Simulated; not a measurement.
**SnS2: element substitutions**

Take SnS2 in the rutile structure (space group P4_2/mnm, No. 136; a = 6.070 Å, c = 3.788 Å) as the base. This cell is hypothetical: real SnS2 is layered.

Each row replaces one element on all its sites; cell and atoms are relaxed within the space group. With Sn → C the rutile coordination is lost: each carbon ends with four S neighbours in one plane, an arrangement held by symmetry.

All numbers come from PBEsol, PAW, 420 eV (no SOC).

```
variant  volume per atom  c/a ratio
-------  ---------------  ---------
base            23.26 Å³      0.624
S → Se          27.40 Å³      0.623
Sn → Ir                …      0.696
Sn → C          17.99 Å³          …
```

What belongs in the blanks?


- Sn → Ir, volume per atom: 17.24 Å³
- Sn → C, c/a ratio: 0.399

Swap products start from the parent's structure and symmetry; they can be hypothetical, and stability was not tested. No spin polarisation for IrS2.
